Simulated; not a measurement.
## By hand: formation energy of the neutral Si_B in BN (zinc blende, F-43m)

Subject: the formation energy of the neutral Si_B in BN (zinc blende, F-43m). Reaction: Si (diamond) + 63 BN (zinc blende) + 1/2 N2 (gas) → cell A.

A: a supercell of 128 sites of BN (zinc blende, F-43m) with Si on a B site (4 N at 1.69 Å); an odd number of electrons; spin state with PBE: no moments.

Method: PAW, neutral cells at 0 K with nuclei at rest, on structures from PBE. The program runs with its default PAW set. Other levels take these structures. The lattices are those relaxed with PBE, so at other levels the solids can be strained, which adds to the spread. Larger cells are relaxed from a start prepared with the learned potential CHGNet, on a coarser mesh till forces fall under 0.03 eV/Å, which some starts already meet. A dispersion term (D3(BJ), or D4 for r2SCAN) was computed beside these levels and is taken off wherever the name lacks it. The PAW files were made for PBE and serve at the other functionals too. Space groups of crystals are read within 0.01 Å. Mesh and cell size may move defect energies by 0.1 eV or more. The value holds for the reservoirs listed; other chemical potentials shift it.

Total energies of the cells in eV, at zero smearing width. They compare only within one column; the weights balance every element.

```csv
cell,atoms,weight,r2SCAN,PBE+D3(BJ)
A: BN:Si_B,128,+1,-35293.44045,-35207.31050
Si (diamond),2,−1/2,-1278.13039,-1272.23499
BN (zinc blende),128,−63/64,-34816.28517,-34732.20991
N2 (gas),2,−1/2,-769.61785,-768.03814
```

r2SCAN: (-35293.44045) − 1/2 × (-1278.13039) − 63/64 × (-34816.28517) − 1/2 × (-769.61785) = 2.714 eV.

PBE+D3(BJ): (-35207.31050) − 1/2 × (-1272.23499) − 63/64 × (-34732.20991) − 1/2 × (-768.03814) = 2.345 eV.

What follows from the r2SCAN value: The value above is the N-rich limit, with N2 (gas) as reservoir. The host forms with -1.32 eV/atom at this level, so before it gives way to its other element Δμ(N) can go down to -1.32 × 2 = -2.64 eV (other compounds may narrow the range). The defect takes up 1 N, so the N-poor limit is 2.71 − 1 × (-2.64) = 5.35 eV.
